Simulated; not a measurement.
## SnTe (model structure, started from the wurtzite type, P6₃mc, No. 186, 4 atoms in the cell): cohesive energy by level of theory

No measured value is used here. At every level the cell relaxed away from tetrahedral wurtzite to nearly flat Sn–Te layers, in which each atom has five near neighbours.

```
level (code)           value (eV/atom)  cell (Å³/atom)
---------------------  ---------------  --------------
PBE                      2.97           41.47
PBE-D3(BJ)               3.27           41.72
r²SCAN                      …           40.88
r²SCAN+rVV10             3.07           39.78
```

What belongs in the gaps?


- r²SCAN, value (eV/atom): 2.88

Density-functional levels without +SOC have no spin–orbit coupling, which shifts binding energies of heavy elements. Each level is taken at its own relaxed cell. The PBE-D3(BJ) run warned that an interatomic distance lies near a switch of the dispersion term, which can move its cell. Cutoffs differ between the levels. The program's density-functional and Hartree–Fock values are scalar-relativistic unless marked +SOC, with PAW data made under PBE.

A model structure was made by putting elements into a prototype or built by hand; it is no filed structure, need not be a known phase, and can be a saddle point held by its symmetry.
